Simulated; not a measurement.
SnO: stacking variants

Start from SnO in the litharge type structure (space group P4/nmm, No. 129; a = 3.770 Å, c = 4.560 Å).

Each stacking is fully relaxed; shifts [u, v] are in units of the layer's in-plane vectors (at 120° in hexagonal layers), while a₁, a₂ are such vectors taken at 60°.

Levels (PAW): PBEsol-D3(BJ) (420 eV, no spin-orbit coupling); r2SCAN (500 eV, no spin-orbit coupling); PBEsol+SOC (420 eV, noncollinear with spin-orbit coupling); HSE06 (420 eV, no spin-orbit coupling).

Band gaps by level, all at the geometries relaxed with PBEsol-D3(BJ):

```json
[
 {"case": "base", "PBEsol-D3(BJ)": "zero", "r2SCAN": "zero", "PBEsol+SOC": "zero", "HSE06": "–"},
 {"case": "one layer a cell, next layer shifted by [0, 0], start P4/nmm", "PBEsol-D3(BJ)": "zero", "r2SCAN": "zero", "PBEsol+SOC": "zero", "HSE06": "–"},
 {"case": "one layer a cell, next layer shifted by [1/2, 1/2], start I4/mmm", "PBEsol-D3(BJ)": "1.96 eV", "r2SCAN": "2.21 eV", "PBEsol+SOC": "1.96 eV", "HSE06": "…"},
 {"case": "one layer a cell, next layer shifted by [1/2, 0], start Cmcm", "PBEsol-D3(BJ)": "0.47 eV", "r2SCAN": "0.62 eV", "PBEsol+SOC": "0.48 eV", "HSE06": "…"}
]
```

### Question
Complete the table.

### Answer

- one layer a cell, next layer shifted by [1/2, 1/2], start I4/mmm, HSE06: 2.72 eV
- one layer a cell, next layer shifted by [1/2, 0], start Cmcm, HSE06: 0.97 eV

The other levels were not relaxed again; they use the same geometry. HSE06 gaps are upper bounds (no full band path). The spin-orbit shifts are approximate. Relaxations keep the symmetry of their start, so a distortion to a lower symmetry or another phase is not found. Whether a small gap is open or closed can change with the level of theory.
